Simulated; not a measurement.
InP under load (space group I-4m2), PBEsol with spin-orbit coupling, rigid bands. Condition of this run: biaxial stress xx = yy = 2 GPa (compression positive) (the target of the relaxation). Band gap 0.56 eV, N_c = 3.48e17 cm⁻³ and N_v = 9.41e18 cm⁻³ at 300 K, conductivity masses along z (a = (0.00, 2.88, 3.01) Å; b = (2.88, 0.00, 3.01) Å; c = (2.88, 2.88, 0.00) Å) of 0.0711 mₑ (electrons) and 0.523 mₑ (holes). Take k_BT = 0.02585 eV.

Task: What built-in voltage has an abrupt junction with N_A = 1e16 and N_D = 1e17 cm⁻³, all dopants ionised?

Result: V_bi = E_g/e − (k_BT/e) ln(N_c N_v/(N_A N_D)) = 0.56 − 0.02585 × 8.09 = 0.35 V, for the computed gap.

Task: Find the intrinsic carrier density and the intrinsic Fermi level.

Result: n_i = √(N_c N_v) exp(−E_g/2k_BT) = 1.81e18 × exp(−10.83) = 3.6e13 cm⁻³. The level lies (k_BT/2) ln(N_v/N_c) = 43 meV from mid-gap (positive towards the conduction band). Each 0.1 eV added to the gap lowers n_i by a factor of 6.9.

Task: A film of it is 8 nm thick, with its normal along the direction named. Estimate the confinement energies in an infinite well.

Result: ħ²π²/(2m t²) = 0.376 eV·nm²/(m/mₑ × t²) gives 82.6 meV for electrons and 11.2 meV for holes, so the gap would widen to about 0.65 eV. Finite barriers and nonparabolic bands lower this, and with several valleys or bands the heaviest mass along the normal sets the lowest level, not this average.

Rigid bands with the computed gap; masses take one relaxation time for all states.
